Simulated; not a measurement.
```yaml
crystal:
  lattice:
    - [4.39963, 0.00000, 0.00000]
    - [0.00000, 4.39963, 0.00000]
    - [0.00000, 0.00000, 52.62831]
  atoms:
    - { symbol: Mg, position: [0.00000, 0.00000, 0.99528] }
    - { symbol: Te, position: [0.50000, 0.00000, 0.02784] }
    - { symbol: Mg, position: [0.50000, 0.50000, 0.06032] }
    - { symbol: Te, position: [0.00000, 0.50000, 0.09299] }
    - { symbol: Mg, position: [0.00000, 0.00000, 0.12551] }
    - { symbol: Te, position: [0.50000, 0.00000, 0.15816] }
    - { symbol: Mg, position: [0.50000, 0.50000, 0.19068] }
    - { symbol: Te, position: [0.00000, 0.50000, 0.22334] }
    - { symbol: Mg, position: [0.00000, 0.00000, 0.25586] }
    - { symbol: Te, position: [0.50000, 0.00000, 0.28853] }
    - { symbol: Mg, position: [0.50000, 0.50000, 0.32105] }
    - { symbol: Te, position: [0.00000, 0.50000, 0.35372] }
    - { symbol: Mg, position: [0.00000, 0.00000, 0.38624] }
    - { symbol: Te, position: [0.50000, 0.00000, 0.41890] }
    - { symbol: Mg, position: [0.50000, 0.50000, 0.45146] }
    - { symbol: Te, position: [0.00000, 0.50000, 0.48392] }
    - { symbol: Hg, position: [0.00000, 0.00000, 0.51802] }
    - { symbol: Se, position: [0.50000, 0.00000, 0.54810] }
    - { symbol: Hg, position: [0.50000, 0.50000, 0.57821] }
    - { symbol: Se, position: [0.00000, 0.50000, 0.60813] }
    - { symbol: Hg, position: [0.00000, 0.00000, 0.63822] }
    - { symbol: Se, position: [0.50000, 0.00000, 0.66818] }
    - { symbol: Hg, position: [0.50000, 0.50000, 0.69826] }
    - { symbol: Se, position: [0.00000, 0.50000, 0.72820] }
    - { symbol: Hg, position: [0.00000, 0.00000, 0.75826] }
    - { symbol: Se, position: [0.50000, 0.00000, 0.78820] }
    - { symbol: Hg, position: [0.50000, 0.50000, 0.81823] }
    - { symbol: Se, position: [0.00000, 0.50000, 0.84817] }
    - { symbol: Hg, position: [0.00000, 0.00000, 0.87819] }
    - { symbol: Se, position: [0.50000, 0.00000, 0.90817] }
    - { symbol: Hg, position: [0.50000, 0.50000, 0.93818] }
    - { symbol: Se, position: [0.00000, 0.50000, 0.96846] }
```

Method: PBE (plane waves to 420 eV, PAW). Spin–orbit coupling is left out; with elements this heavy it can move edges by tenths of an eV. Its k-point mesh 7×7×1, Fermi–Dirac width 0.01 eV.

Q: This cell holds two materials in layers. Name them, and give its gap.

A: A (001) superlattice of 8 double layers of MgTe and 8 of HgSe (both in the zinc blende type), in-plane lattice that of GaSb; the cell holds Mg8Te8Hg8Se8; its two interfaces are unlike, and offsets are their mean (MgTe held in this type, which need not be the stable form).
| Item | Value |
|---|---|
| strain of bulk MgTe held on this lattice, in plane and along the normal | -4.42 %, then +5.42 % |
| strain of bulk HgSe held on this lattice, in plane and along the normal | -0.61 %, then +0.86 % |
| PBE gap of the superlattice over the mesh and listed points off it | under 0.05 eV |
